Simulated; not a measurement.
A structure of Ga2O3 (beta-gallia start, 80-atom cell) (held in this type by symmetry, stable or not) off equilibrium:

```
CELL_PARAMETERS angstrom
      0.00000    -6.16000     0.00000
     12.09579     0.00000    -2.94863
      0.00000     0.00000    11.76000
ATOMIC_POSITIONS crystal
  Ga 0.00000 0.09050 0.39730
  Ga 0.00000 0.09050 0.89730
  Ga 0.50000 0.09050 0.39730
  Ga 0.50000 0.09050 0.89730
  Ga 0.25000 0.59050 0.39730
  Ga 0.25000 0.59050 0.89730
  Ga 0.75000 0.59050 0.39730
  Ga 0.75000 0.59050 0.89730
  Ga 0.00000 0.90950 0.10270
  Ga 0.00000 0.90950 0.60270
  Ga 0.50000 0.90950 0.10270
  Ga 0.50000 0.90950 0.60270
  Ga 0.25000 0.40950 0.10270
  Ga 0.25000 0.40950 0.60270
  Ga 0.75000 0.40950 0.10270
  Ga 0.75000 0.40950 0.60270
  Ga 0.00000 0.65870 0.15700
  Ga 0.00000 0.65870 0.65700
  Ga 0.50000 0.65870 0.15700
  Ga 0.50000 0.65870 0.65700
  Ga 0.25000 0.15870 0.15700
  Ga 0.25000 0.15870 0.65700
  Ga 0.75000 0.15870 0.15700
  Ga 0.75000 0.15870 0.65700
  Ga 0.00000 0.34130 0.34300
  Ga 0.00000 0.34130 0.84300
  Ga 0.50000 0.34130 0.34300
  Ga 0.50000 0.34130 0.84300
  Ga 0.25000 0.84130 0.34300
  Ga 0.25000 0.84130 0.84300
  Ga 0.75000 0.84130 0.34300
  Ga 0.75000 0.84130 0.84300
  O  0.00000 0.16450 0.05490
  O  0.00000 0.16450 0.55490
  O  0.50000 0.16450 0.05490
  O  0.50000 0.16450 0.55490
  O  0.25000 0.66450 0.05490
  O  0.25000 0.66450 0.55490
  O  0.75000 0.66450 0.05490
  O  0.75000 0.66450 0.55490
  O  0.00000 0.83550 0.44510
  O  0.00000 0.83550 0.94510
  O  0.50000 0.83550 0.44510
  O  0.50000 0.83550 0.94510
  O  0.25000 0.33550 0.44510
  O  0.25000 0.33550 0.94510
  O  0.75000 0.33550 0.44510
  O  0.75000 0.33550 0.94510
  O  0.00000 0.17330 0.28160
  O  0.00000 0.17330 0.78160
  O  0.50000 0.17330 0.28160
  O  0.50000 0.17330 0.78160
  O  0.25000 0.67330 0.28160
  O  0.25000 0.67330 0.78160
  O  0.75000 0.67330 0.28160
  O  0.75000 0.67330 0.78160
  O  0.00000 0.82670 0.21840
  O  0.00000 0.82670 0.71840
  O  0.50000 0.82670 0.21840
  O  0.50000 0.82670 0.71840
  O  0.25000 0.32670 0.21840
  O  0.25000 0.32670 0.71840
  O  0.75000 0.32670 0.21840
  O  0.75000 0.32670 0.71840
  O  0.00000 0.49590 0.12830
  O  0.00000 0.49590 0.62830
  O  0.50000 0.49590 0.12830
  O  0.50000 0.49590 0.62830
  O  0.25000 0.99590 0.12830
  O  0.25000 0.99590 0.62830
  O  0.75000 0.99590 0.12830
  O  0.75000 0.99590 0.62830
  O  0.00000 0.50410 0.37170
  O  0.00000 0.50410 0.87170
  O  0.50000 0.50410 0.37170
  O  0.50000 0.50410 0.87170
  O  0.25000 0.00410 0.37170
  O  0.25000 0.00410 0.87170
  O  0.75000 0.00410 0.37170
  O  0.75000 0.00410 0.87170
```

Level of theory: PBE (plane waves to 420 eV, PAW). Scalar-relativistic, without spin–orbit coupling. Its k-point mesh 4×2×2, Fermi–Dirac width 0.01 eV.

Q: What forces act on the atoms (eV/Å, in the order given), and what is the pressure?

A: 
```csv
atom,Fx,Fy,Fz
Ga1,-0.054,0.000,0.075
Ga2,-0.054,0.000,0.075
Ga3,-0.054,0.000,0.075
Ga4,-0.054,0.000,0.075
Ga5,-0.054,0.000,0.075
Ga6,-0.054,0.000,0.075
Ga7,-0.054,0.000,0.075
Ga8,-0.054,0.000,0.075
Ga9,0.054,0.000,-0.075
Ga10,0.054,0.000,-0.075
Ga11,0.054,0.000,-0.075
Ga12,0.054,0.000,-0.075
Ga13,0.054,0.000,-0.075
Ga14,0.054,0.000,-0.075
Ga15,0.054,0.000,-0.075
Ga16,0.054,0.000,-0.075
Ga17,-0.051,0.000,0.015
Ga18,-0.051,0.000,0.015
Ga19,-0.051,0.000,0.015
Ga20,-0.051,0.000,0.015
Ga21,-0.051,0.000,0.015
Ga22,-0.051,0.000,0.015
Ga23,-0.051,0.000,0.015
Ga24,-0.051,0.000,0.015
Ga25,0.051,0.000,-0.015
Ga26,0.051,0.000,-0.015
Ga27,0.051,0.000,-0.015
Ga28,0.051,0.000,-0.015
Ga29,0.051,0.000,-0.015
Ga30,0.051,0.000,-0.015
Ga31,0.051,0.000,-0.015
Ga32,0.051,0.000,-0.015
O33,-0.051,0.000,-0.088
O34,-0.051,0.000,-0.088
O35,-0.051,0.000,-0.088
O36,-0.051,0.000,-0.088
O37,-0.051,0.000,-0.088
O38,-0.051,0.000,-0.088
O39,-0.051,0.000,-0.088
O40,-0.051,0.000,-0.088
O41,0.051,0.000,0.088
O42,0.051,0.000,0.088
O43,0.051,0.000,0.088
O44,0.051,0.000,0.088
O45,0.051,0.000,0.088
O46,0.051,0.000,0.088
O47,0.051,0.000,0.088
O48,0.051,0.000,0.088
O49,0.051,0.000,0.009
O50,0.051,0.000,0.009
O51,0.051,0.000,0.009
O52,0.051,0.000,0.009
O53,0.051,0.000,0.009
O54,0.051,0.000,0.009
O55,0.051,0.000,0.009
O56,0.051,0.000,0.009
O57,-0.051,0.000,-0.009
O58,-0.051,0.000,-0.009
O59,-0.051,0.000,-0.009
O60,-0.051,0.000,-0.009
O61,-0.051,0.000,-0.009
O62,-0.051,0.000,-0.009
O63,-0.051,0.000,-0.009
O64,-0.051,0.000,-0.009
O65,-0.023,0.000,-0.033
O66,-0.023,0.000,-0.033
O67,-0.023,0.000,-0.033
O68,-0.023,0.000,-0.033
O69,-0.023,0.000,-0.033
O70,-0.023,0.000,-0.033
O71,-0.023,0.000,-0.033
O72,-0.023,0.000,-0.033
O73,0.023,0.000,0.033
O74,0.023,0.000,0.033
O75,0.023,0.000,0.033
O76,0.023,0.000,0.033
O77,0.023,0.000,0.033
O78,0.023,0.000,0.033
O79,0.023,0.000,0.033
O80,0.023,0.000,0.033
```

Pressure: -0.02 GPa.
